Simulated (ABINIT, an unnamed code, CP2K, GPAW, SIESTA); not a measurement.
Code comparison for LiCl (Fm-3m, 2 atoms in the cell)

Band-structure calculation.

```xyz
2
Lattice="0.0000 2.4803 2.4803 2.4803 0.0000 2.4803 2.4803 2.4803 0.0000" Properties=species:S:1:pos:R:3 pbc="T T T"
Li     0.0000     0.0000     0.0000
Cl     2.4803     2.4803     2.4803
```

Shared settings, as the unnamed code writes them: kpoints.mp_grid.grid = 11 11 11; scf.occupations.method = fermi_dirac; scf.occupations.width = 0.02 eV. Potentials and cutoffs stand in the table.

```
code                                                                                                                      model  gap along the path (eV)  smallest direct gap (eV)       cutoff
------  -----------------------------------------------------------------------------------------------------------------------  -----------------------  ------------------------  -----------
GPAW                                                                               PBE, GPAW PAW datasets PBE (gpaw-data 1.0.1)                     6.83                      6.95       600 eV
unnamed                                                                                                          PBE, PAW files                     6.84                      6.95      default
SIESTA  GGA PBE, numerical atomic orbitals DZP, PseudoDojo PBE standard norm-conserving potentials (rewritten from UPF to PSML)                     7.10                      7.27  grid 350 Ry
ABINIT                                                                                              PBE, PAW (JTH v2.0 PBE PAW)                     6.83                      6.94        26 Ha
CP2K                                                    PBE, GPW, DZVP-MOLOPT-SR-GTH basis, GTH-PBE potentials (GTH_POTENTIALS)                     6.88                      6.89  grid 400 Ry
```

The spread over the programs that give each value: gap along the path within 0.27 eV; smallest direct gap within 0.38 eV.

SIESTA and CP2K use small atom-centred bases, whose incompleteness enters pressures, forces and empty levels differently from a plane-wave cutoff.

In the gap along the path, SIESTA stands apart from the plane-wave programs.

The starting cell comes from a database of computed structures (which also holds hypothetical and non-ambient phases and stackings), without a prior relaxation at this level. Its lattice was rescaled by a random factor within 2.5 % of one.

Left out of this page: Quantum ESPRESSO, Elk and FLEUR (not drawn, or without a comparable value).

Keys are those of the unnamed code.
